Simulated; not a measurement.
Start from NiGe (space group Pnma, No. 62; a = 5.408 Å, b = 3.473 Å, c = 5.847 Å; non-magnetic). Axes: x, y, z lie along a, b, c of the conventional cell.

Computed with Kohn–Sham DFT with the PBE functional, run with PAW and 420 eV plane waves, without spin-orbit coupling, earlier PAW set.

For the base:

| Item | Value |
|---|---|
| Pressure | 0.0 GPa |

It is then changed as follows: a pure shear with ε_xy = ε_yx = 0.0136, atoms relaxed at fixed cell.

Q: What happens to the energy relative to the base?

A: The energy rises by 3.3 meV/atom.

Q: What happens to the pressure?

A: The pressure (mean of the normal stresses, compression positive) hardly moves (0.0 GPa against 0.1 GPa).

Without a gap, meshes like the base's 9×13×8 leave anisotropic stresses uncertain by several tenths of a GPa, and small strain energies with them. The cells carry an imposed strain or load. No phonon test of stability was made. Starting moments died away, wholly or in part, for the base; another magnetic solution may exist. All final runs are without spin polarisation.
